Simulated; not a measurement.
## Defect calculation: Ag vacancy + Zn on the Ag site (V_Ag+Zn_Ag) in fcc Ag

These are PBE, PAW (plane waves to 420 eV) values and carry that method's errors. Set-up: 32-site cell; 6×6×6 shifted k-points; start: the Ag site; Ag 2.93 Å away; finite-size errors of tenths of an eV; the relaxation kept the symmetry of the starting site; relaxed from one start, so a lower configuration may exist.

Neighbours after relaxation, in Å: of the emptied site: Ag 2.87, Ag 2.87, Ag 2.87, Ag 2.87, Ag 2.90, Ag 2.90, Ag 2.90, Ag 2.90 (the shell may go on); of the Zn atom: Ag 2.87, Ag 2.87, Ag 2.87, Ag 2.87, Ag 2.91, Ag 2.91, Ag 2.92, Ag 2.92 (the shell may go on).

Formation energies E_f are those of the neutral cell. Chemical conditions: host crystal and elements as references (Δμ(Ag) = 0.00 eV, Δμ(Zn) = 0.00 eV; Zn taken from its element, since no compound that bounds it was computed at this level; only phases computed here count, gases as isolated molecules at 0 K). Reference phases: Ag: fcc Ag, Zn: hcp Zn.

The name describes the start; the neighbours show where the atoms ended.

| charge | moment (μB) | point group | largest move off a lattice site (Å) | E_f, host crystal and elements as references (eV) |
|---|---|---|---|---|
| 0 | not spin-polarised | C2v | 0.07 | 0.71 |

Point groups are those of the whole cell at tolerances of 0.03 and 0.1 Å ("near" where only the looser one holds); none is given for unsettled states.

All states together cost about 70 core-minutes (a rough figure).
